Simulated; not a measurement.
The parent structure is PbS (space group Cmcm, No. 63; a = 4.111 Å, b = 11.626 Å, c = 4.269 Å; a cell from a computed database, its experimental status unchecked; a molecular crystal).

(Cell as relaxed with PBE-D3(BJ).)

Levels (PAW, earlier PAW set): PBE-D3(BJ) (420 eV, no spin-orbit coupling); r2SCAN+rVV10 (500 eV, scalar-relativistic without spin-orbit coupling).

Each level relaxes its own structure.

```csv
base,PBE-D3(BJ),r2SCAN+rVV10
volume per atom,25.51 Å³,25.81 Å³
band gap,1.06 eV,1.34 eV
```

One thing is altered: a free-standing slab of 3 layers (12 atoms, 4 a layer) is cut normal to the stacking axis, with 15 Å of vacuum and the in-plane cell relaxed.

| quantity | PBE-D3(BJ) | r2SCAN+rVV10 |
|---|---|---|
| thickness between the outermost nuclei | 14.49 Å | 14.61 Å |
| shift of the gap caused by the change | +0.22 eV | +0.30 eV |
| band gap | 1.28 eV | 1.65 eV |
| excess energy per area of both faces (slab less bulk energy over the cell's area: twice a surface energy) | 0.54 J/m² | 0.49 J/m² |

PBE-D3(BJ)'s thickness between the outermost nuclei lies 0.114 Å below r2SCAN+rVV10's; PBE-D3(BJ)'s shift of the gap caused by the change lies 0.087 eV below r2SCAN+rVV10's; PBE-D3(BJ)'s band gap lies 0.37 eV below r2SCAN+rVV10's; PBE-D3(BJ)'s excess energy per area of both faces lies 0.05 J/m² above r2SCAN+rVV10's. Neither level is exact; r2SCAN+rVV10 is the comparison here, not a measurement.

The excess energy carries the mismatch between the slab's and the bulk's meshes. Spin-orbit coupling, missing from the scalar runs, can matter with Pb. Stability against distortions was not tested. The program warned that a D3 coordination switch lies within reach, so dispersion energies are less smooth here. This is not the structure that PbS has at room temperature and ambient pressure.
